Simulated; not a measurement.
**LiTaO3 under a change: pressure 7.5 GPa**

The parent structure is LiTaO3 (space group R3c, No. 161; a = 5.136 Å, c = 13.795 Å (hexagonal axes)).

Now apply this change: cell and atoms relaxed at a pressure of 7.5 GPa.

The values are results of an electronic-structure code, r2SCAN, PAW, cutoff 500 eV, no SOC, earlier PAW set, not measurements. k-mesh 8×8×8 (Γ-centred); smearing 0.05 eV (Fermi–Dirac).

Volume per atom: 9.99 Å³ (base 10.50 Å³)
Density: 7.84 g/cm³ (base 7.46 g/cm³)
Lattice parameter a: 5.039 Å (base 5.136 Å)
c/a ratio: 2.705 (base 2.686)
Shortest interatomic distance: 1.904 Å (base 1.912 Å)
Enthalpy H = E + PV relative to the base's energy: +0.48 eV/atom
Band gap: 4.55 eV (an upper bound: an edge found on the path is not a true extremum; both cells) (base 4.37 eV)

Final structure:

```
CELL_PARAMETERS angstrom
      2.51961     1.45470     4.54291
     -2.51961     1.45470     4.54291
      0.00000    -2.90939     4.54291
ATOMIC_POSITIONS crystal
  Li 0.70309 0.70309 0.70309
  Li 0.20309 0.20309 0.20309
  Ta 0.98828 0.98828 0.98828
  Ta 0.48828 0.48828 0.48828
  O  0.61164 0.88102 0.26569
  O  0.88102 0.26569 0.61164
  O  0.26569 0.61164 0.88102
  O  0.76569 0.38102 0.11164
  O  0.38102 0.11164 0.76569
  O  0.11164 0.76569 0.38102
```

Spin-orbit coupling, missing from the scalar runs, can matter with Ta. Load acts through the strain it causes; cell and atoms are relaxed under it. Stability against distortions was not tested. No other phases were tried under pressure.
